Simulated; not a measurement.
Worked example: self-consistent single point of Cs2NaBiF6 (Fm-3m, 10 atoms in the cell) in the unnamed code.

Computed with PBEsol, default PAW files made with PBE (plane waves; the unnamed code).

The change in words: lattice scaled by 0.985. Reference geometry:
```
CELL_PARAMETERS angstrom
      0.00000     4.51826     4.51826
      4.51826     0.00000     4.51826
      4.51826     4.51826     0.00000
ATOMIC_POSITIONS crystal
  F  0.76000 0.24000 0.24000
  F  0.24000 0.76000 0.24000
  F  0.24000 0.76000 0.76000
  F  0.76000 0.24000 0.76000
  F  0.24000 0.24000 0.76000
  F  0.76000 0.76000 0.24000
  Na 0.50000 0.50000 0.50000
  Bi 0.00000 0.00000 0.00000
  Cs 0.25000 0.25000 0.25000
  Cs 0.75000 0.75000 0.75000
```

Reference input (self-consistent single point, DFT, PBEsol, plane waves, default PAW files made with PBE): basis.ecutwfc = 420 eV; kpoints.mp_grid.grid = 4 4 4; hamiltonian.xc = pbesol; hamiltonian.pseudopotentials = {kind: paw} (the program's default PAW files); scf.occupations.method = methfessel_paxton; scf.occupations.width = 0.1 eV. This run's input differs from it in these lines:

```diff
@@ -3,5 +3,5 @@
   lattice:
-    - [0.00000000, 4.51826400, 4.51826400]
-    - [4.51826400, 0.00000000, 4.51826400]
-    - [4.51826400, 4.51826400, 0.00000000]
+    - [0.00000000, 4.45049000, 4.45049000]
+    - [4.45049000, 0.00000000, 4.45049000]
+    - [4.45049000, 4.45049000, 0.00000000]
   atoms:
```

The program printed (abridged):

```
SCF iter   1: F=—  HF=-29701.294593 eV  |F-HF|=—  |Δ(HF+E_count)|=         —  Δρ=1.13e-2  dr2=1.43e-1  ethr=1.77e-3  ⟨swp⟩=9.2  Hψ=1966  notcnv=0
all-band conjugate gradients solve this SCF's bands
preconditioner: auto → Resta (q_TF=auto, 2.411 Å⁻¹)
SCF iter   2: F=—  HF=-29701.253696 eV  |F-HF|=—  |Δ(HF+E_count)|=   4.09e-2  S|Δr|=    0.00e0  Δρ=2.43e-3  dr2=4.07e-3  ethr=1.70e-4  ⟨swp⟩=2.1  Hψ=830  notcnv=0  defer=31
   [... lines left out ...]
SCF iter   5: F=—  HF=-29701.253542 eV  |F-HF|=—  |Δ(HF+E_count)|=   2.28e-4  S|Δr|=    0.00e0  Δρ=3.11e-5  dr2=1.44e-6  ethr=3.22e-8  ⟨swp⟩=2.0  Hψ=689  notcnv=0  defer=31
SCF iter   6: F=—  HF=-29701.253545 eV  |F-HF|=—  |Δ(HF+E_count)|=   3.02e-6  S|Δr|=    0.00e0  Δρ=9.89e-6  dr2=1.10e-7  ethr=1.19e-10  ⟨swp⟩=11.6  Hψ=2162  notcnv=0
SCF iter   7: F=-29701.253545 eV  HF=-29701.253545 eV  |F-HF|=8.03e-9  |Δ(HF+E_count)|=   1.09e-7  S|Δr|=    0.00e0  Δρ=1.44e-6  dr2=3.41e-9  ethr=1.19e-10  ⟨swp⟩=5.0  Hψ=1480  notcnv=0
SCF 1 converged in 7 iterations: F = -29701.253545 eV  dr2 = 3.41e-9
Stability not checked (fill_not_monotonic)
Free energy (F): -29701.253545 eV
Internal energy: -29701.253545 eV  (E = F + TS)
E sigma→0 (E₀):  -29701.253545 eV
Fermi energy:    8.263490 eV
--- Forces (eV/Å), atoms counted from 1 ---
  atom   1  F      1.92040658    -0.00000000     0.00000000
  atom   2  F     -0.00000000     1.92040658    -0.00000000
  atom   3  F     -1.92040658     0.00000000    -0.00000000
  atom   4  F     -0.00000000    -1.92040658    -0.00000000
  atom   5  F      0.00000000    -0.00000000     1.92040658
   [... lines left out ...]
  atom  10  Cs     0.00000000    -0.00000000    -0.00000000
--- Stress (GPa, compression-positive) ---
        8.806106       0.000000      -0.000000
        0.000000       8.806106       0.000000
       -0.000000       0.000000       8.806106
  P = ⅓ Tr σ = 8.8061 GPa (88.061 kbar)
  The stress holds the Pulay correction. Without it, at fixed plane waves, as pw.x and ABINIT print it: P = 8.3627 GPa
```

The run converged in 7 iterations. Against the reference run the free energy rises by 35.3 meV/atom, the pressure goes from 5.21 to 8.81 GPa, the largest force goes from 1.388 to 1.920 eV/Å and the gap on the mesh goes from 4.806 to 4.676 eV.

The starting cell comes from a database of published, mostly measured structures (it also holds non-ambient and calculated ones), without a prior relaxation at this level. Its lattice was rescaled by a random factor within 2.5 % of one. For this run, on top of that: lattice scaled by 0.985. Spin-orbit coupling is off. Forces in this geometry exceed 1 eV/Å. The unnamed code's pressure includes its estimate of the finite-basis (Pulay) stress.

Keys are those of the unnamed code.
